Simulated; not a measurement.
**A short convergence ladder for LaH₃ (I4mm, 4 atoms in the cell)**

```
CELL_PARAMETERS angstrom
     -1.86769     1.86769     3.04058
      1.86769    -1.86769     3.04058
      1.86769     1.86769    -3.04058
ATOMIC_POSITIONS crystal
  La 0.00822 0.00822 0.00000
  H  0.75000 0.25000 0.50000
  H  0.25000 0.75000 0.50000
  H  0.50000 0.50000 0.00000
```

Base method: LDA (PW92), default PAW files made with PBE (plane waves).

Base settings: basis.ecutwfc = 420 eV; kpoints.mp_grid.grid = 9 9 9; hamiltonian.xc = lda; hamiltonian.pseudopotentials = {kind: paw} (the program's default PAW files); scf.occupations.method = fermi_dirac; scf.occupations.width = 0.02 eV.

**The width of Fermi-Dirac smearing**

The mesh stays at the base's, so the ladder's end is converged at best in this setting alone.

Narrow widths need finer meshes than wide ones, so the last steps can hold mesh noise.

Only the two energies are tabulated.

```csv
scf.occupations.width,free energy less the last step's (meV/atom),energy extrapolated to zero width less the last step's (meV/atom)
1 eV,-304.76,123.68
0.5 eV,-35.38,23.37
0.2 eV,-1.50,0.95
0.1 eV,0.00,0.00
```

Widest scf.occupations.width that holds the energy extrapolated to zero width within 2 meV/atom of the last step, with all finer ones: 0.2 eV; the step before is off by 23 meV/atom.

Widest scf.occupations.width that holds the free energy within 5 meV/atom of the last step, with all finer ones: 0.2 eV; the step before is off by 35 meV/atom.

On the base run: the starting cell comes from a database of computed structures (which also holds hypothetical and non-ambient phases and stackings), without a prior relaxation at this level. Its lattice was rescaled by up to half a per cent. One atom was moved a little off its site on purpose. In the base run, with a pressure of about -3 GPa the cell is away from its equilibrium volume at this level. The program's pressure includes its estimate of the finite-basis (Pulay) stress.

Keys are those of the program.
